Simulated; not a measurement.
A relaxation of cell and atoms of SnO (P4/nmm, 4 atoms in the cell) with the program.

Computed with PBE, PAW files (plane waves).

```
SnO
1.0
    3.79126     0.00000     0.00000
    0.00000     3.79126     0.00000
    0.00000     0.00000     4.82887
Sn O
2 2
Direct
  0.50000   0.00000   0.76200
  0.00000   0.50000   0.23800
  0.50000   0.50000   0.00000
  0.00000   0.00000   0.00000
```

Reference input (self-consistent single point, DFT, PBE, plane waves, PAW files): kpoints.mp_grid.grid = 7 7 6; hamiltonian.xc = pbe; hamiltonian.pseudopotentials = {kind: paw} (an earlier, softer set of the program's PAW files); scf.occupations.method = fermi_dirac; scf.occupations.width = 0.02 eV. This run's input differs from it in these lines:

```diff
@@ -22,2 +22,4 @@
     width: 0.02
+relax:
+  cell: {}
 output:
```

Output (repeated stretches shortened):

```
   [... SCF lines of the steps left out ...]
relax step   1: F+E_penalty+E_count = -13183.50945910 eV  Δ(F+E_penalty+E_count) = +0.000e0 eV  max|allowed force component| = 4.726e-1 eV/Å  Δτ_max = 0.0000 Å  P = +5.086 GPa  Ω = 69.408 Å³  (8 SCF iters, dr2 threshold 1.00e-7 eV, accepted)
relax step   2: F+E_penalty+E_count = -13183.55685671 eV  Δ(F+E_penalty+E_count) = -4.740e-2 eV  max|allowed force component| = 2.808e-1 eV/Å  Δτ_max = 0.0569 Å  P = +0.270 GPa  Ω = 75.741 Å³  energy of the carried Pulay correction = -7.731e-3 eV  [...]
   [... lines left out ...]
relax step   7: F+E_penalty+E_count = -13183.57473734 eV  Δ(F+E_penalty+E_count) = +2.686e-4 eV  max|allowed force component| = 3.943e-4 eV/Å  Δτ_max = 0.0033 Å  P = +0.003 GPa  Ω = 75.732 Å³  energy of the carried Pulay correction = -1.229e-3 eV  [...]
relax step   8: F+E_penalty+E_count = -13183.57599567 eV  Δ(F+E_penalty+E_count) = -1.258e-3 eV  max|allowed force component| = 1.813e-4 eV/Å  Δτ_max = 0.0000 Å  P = +0.015 GPa  Ω = 75.732 Å³  stress off target by 4.40e-2 GPa  SCF on the basis [...]
basis re-selected at this cell: Δ(F+E_penalty+E_count) = -1.258e-3 eV, ΔP = +0.012 GPa vs the last step
the relaxation is at rest under the 16 symmetry operations that the run kept from its start: a minimum is not shown …
Free energy (F): -13183.575996 eV
Internal energy: -13183.575996 eV  (E = F + TS)
E sigma→0 (E₀):  -13183.575996 eV
Fermi energy:    9.137592 eV
--- Forces (eV/Å), atoms counted from 1 ---
  atom   1  Sn     0.00000000     0.00000000    -0.00018131
  atom   2  Sn     0.00000000     0.00000000     0.00018131
   [... lines left out ...]
  cell:  # Å, volume = 75.7323 Å³
   [... lines left out ...]
    - [-5.718829432882537e-34, 3.8674909497419727, 0.0]
    - [0.0, 0.0, 5.063171722400312]
  atoms:
    - { symbol: Sn, position: [0.5, 1.7859095553289225e-36, 0.7711795321292513] }
    - { symbol: Sn, position: [-4.1671222957675215e-36, 0.5, 0.2288204678707487] }
    - { symbol: O, position: [0.5, 0.5, 4.490502422039712e-20] }
    - { symbol: O, position: [1.389040765255838e-36, -2.976515925548224e-36, 4.490502422039722e-20] }
```

The run converged. 

Summary of the result:
* **Free energy E − TS (on the zero of these files)**: -13183.5760 eV
* **Gap on the k-point mesh**: 0.71 eV (an upper bound on the PBE gap: the 7 × 7 × 6 mesh misses the M point, where SnO has its conduction-band minimum)
* **Pressure**: 0.02 GPa
* **Final cell**: a = 3.8675 Å, b = 3.8675 Å, c = 5.0632 Å, α = 90.00°, β = 90.00°, γ = 90.00°
* **Final volume per atom**: 18.93 Å³
* **Relaxation steps**: 8

The starting cell has typed, rounded lattice constants, without a prior relaxation at this level. Its lattice was rescaled by a random factor within 2.5 % of one. The relaxation keeps the symmetry of its start, so its end need not be a minimum. The program's pressure includes its estimate of the finite-basis (Pulay) stress.

Keys are those of the program.
